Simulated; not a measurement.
# Response to strain in Pt

The parent structure is Pt in the fcc (Cu type) structure (space group Fm-3m, No. 225; a = 3.972 Å; relaxed with 0.1 eV smearing). Axes: x, y, z lie along the cube axes.

Strains are applied to the cell and any free atomic positions relax; under biaxial strain the out-of-plane vector relaxes too.

Level of theory: plane-wave PAW DFT at the PBE level (unnamed code 420 eV), scalar-relativistic without spin-orbit coupling, earlier PAW set.

Candidates:
(a) biaxial strain +1.78 %, plane normal [001], relaxed out of plane
(b) biaxial strain +0.22 %, plane normal [001], relaxed out of plane
(c) biaxial strain +2.32 %, plane normal [110], relaxed out of plane

Notes on the quantities. energy relative to the base: free energy F.

Task: Order them by energy relative to the base, highest first.

Result: (c) biaxial strain +2.32 %, plane normal [110], relaxed out of plane (+17 meV/atom), (a) biaxial strain +1.78 %, plane normal [001], relaxed out of plane (+5.9 meV/atom), (b) biaxial strain +0.22 %, plane normal [001], relaxed out of plane (+0.1 meV/atom)

A biaxial case was relaxed in a doubled cell and then solved in the primitive one. Stability against distortions was not tested. All final runs are without spin polarisation. Pt lies near a magnetic instability that expansion can trigger; it was not tested.
